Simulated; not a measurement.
## VN under a change: strain tensor (xx, yy, zz, yz, xz, xy) = (+1.33, +0.41, −0.62, −0.71, +1.35, +0.25) %

Take VN in the rock salt structure (space group Fm-3m, No. 225; a = 4.103 Å; weakly magnetic (sensitive to the mesh)) as the base. Axes: x, y, z lie along the cube axes.

It is then changed as follows: the symmetric strain tensor [0.0133 0.0025 0.0135; 0.0025 0.0041 -0.0070; 0.0135 -0.0070 -0.0062]; the atoms relax in the strained cell.

Calculations: r2SCAN, no SOC. Settings: 19×19×19 k-points, 0.05 eV Fermi–Dirac smearing.

The volume per atom increases by 0.094 Å³ (8.63 Å³ → 8.73 Å³) and the shortest interatomic distance decreases by 0.024 bohr to 3.853 bohr. The energy goes up by 4.9 meV/atom and the band gap stays zero. The magnetic state becomes ferromagnetic (base: weakly magnetic (sensitive to the mesh)) and the largest site moment rises by 0.387 μB to 0.68 μB. The stress (xx, yy, zz, yz, xz, xy; compression positive) amounts to (-3.5, -0.6, 4.4, 1.7, -2.3, -0.4) GPa (rough).

Other magnetic orders, which the real material may have, were not ruled out. Without a gap, meshes like the base's 19×19×19 leave anisotropic stresses uncertain by several tenths of a GPa, and small strain energies with them. Whether these cells are dynamically stable was not tested. Starting moments died away, wholly or in part, for the base; another magnetic solution may exist.
